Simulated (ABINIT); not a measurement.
## Several settings converged on ZnS (R3m, 2 atoms in the cell)

```
CELL_PARAMETERS angstrom
      0.00000     2.71853     2.71853
      2.71853     0.00000     2.71853
      2.71853     2.71853     0.00000
ATOMIC_POSITIONS crystal
  Zn 0.00531 0.00531 0.00531
  S  0.25000 0.25000 0.25000
```

Base method: PBE, PAW (JTH v2.0 PBE PAW) (plane waves; ABINIT).

Base settings: pseudos = [Zn.GGA_PBE-JTH.xml, S.GGA_PBE-JTH.xml]; ecut = 30 Ha; pawecutdg = 60 Ha; pawxcdev = 0; occopt = 3; tsmear = 0.00073499 Ha; ngkpt = 4 4 4; nshiftk = 1; shiftk = 0 0 0; potentials = JTH v2.0 PBE PAW.

The count of work is k-points × plane waves × bands × iterations; it is no time. Core times come from one kind of shared machine, to one figure; runs under 30 s give none.

**The k-point mesh**

The second cell is the first with its lattice scaled by 0.98.

Only quantities that move along the ladder and can be compared are tabulated.

| ngkpt | free energy less the last step's (meV/atom) | energy of the compressed cell less the first (meV/atom) | pressure (GPa) | largest difference of a force vector from the last step's (eV/Å) | gap on the mesh (eV) | count of work / last | core time / last (rough) |
|---|---|---|---|---|---|---|---|
| 2 2 2 | 616.81 | 62.83 | 5.76 | 0.009 | 1.869 | 0.0066 | 0.05 |
| 4 4 4 | 22.82 | 21.40 | 0.51 | 0.001 | 1.985 | 0.068 | 0.07 |
| 5 5 5 | 5.60 | 19.65 | 0.30 | 0.000 | 1.992 | 0.064 | 0.10 |
| 7 7 7 | 0.46 | 19.09 | 0.23 | 0.000 | 1.995 | 0.15 | 0.2 |
| 8 8 8 | 0.14 | 19.06 | 0.23 | 0.000 | 1.995 | 0.25 | 0.3 |
| 10 10 10 | 0.02 | 19.05 | 0.23 | 0.000 | 1.995 | 0.48 | 0.6 |
| 12 12 12 | 0.00 | 19.05 | 0.23 | 0.000 | 1.995 | 1.0 | 1 |

Coarsest ngkpt that holds the energy of the compressed cell less the first within 0.2 meV/atom of the last step, with all finer ones: 7 7 7, at 0.15 of the last step's count of work and about 0.2 of the last step's time; the step before is off by 0.60 meV/atom.

Coarsest ngkpt that holds the free energy within 5 meV/atom of the last step, with all finer ones: 7 7 7, at 0.15 of the last step's count of work and about 0.2 of the last step's time; the step before is off by 5.6 meV/atom.

The energy difference between the two cells stays within 1 meV/atom of the last step's from 5 5 5 on, the total only from 7 7 7 on: much of the error is common to both cells and cancels.

**The SCF threshold**

In this ladder: tolvrs = default.

The mesh stays at the base's, so the ladder's end is converged at best in this setting alone.

Only quantities that move along the ladder and can be compared are tabulated.

```csv
toldfe,pressure (GPa),largest difference of a force vector from the last step's (eV/Å),gap on the mesh (eV),count of work / last
0.0037 Ha,0.24,0.026,1.884,0.16
0.00037 Ha,-0.66,0.002,1.975,0.23
3.7e-05 Ha,0.69,0.000,1.981,0.26
3.7e-06 Ha,0.20,0.001,1.985,0.35
3.7e-07 Ha,0.47,0.000,1.985,0.45
3.7e-08 Ha,0.47,0.000,1.985,0.45
3.7e-09 Ha,0.52,0.000,1.985,0.55
3.7e-12 Ha,0.51,0.000,1.985,1.0
```

Coarsest toldfe that holds the gap on the mesh within 0.02 eV of the last step, with all finer ones: 0.00037 Ha, at 0.23 of the last step's count of work; the step before is off by 0.10 eV.

Coarsest toldfe that holds the pressure within 0.1 GPa of the last step, with all finer ones: 3.7e-07 Ha; the step before is off by 0.31 GPa.

Coarsest toldfe that holds the forces within 0.005 eV/Å of the last step, with all finer ones: 0.00037 Ha, at 0.23 of the last step's count of work; the step before is off by 0.026 eV/Å.

On the base run: the starting cell has typed, rounded lattice constants, without a prior relaxation at this level. Its lattice was rescaled by up to half a per cent. One atom was moved a little off its site on purpose.

Left out of this page: 1 run of the series failed or unconverged.
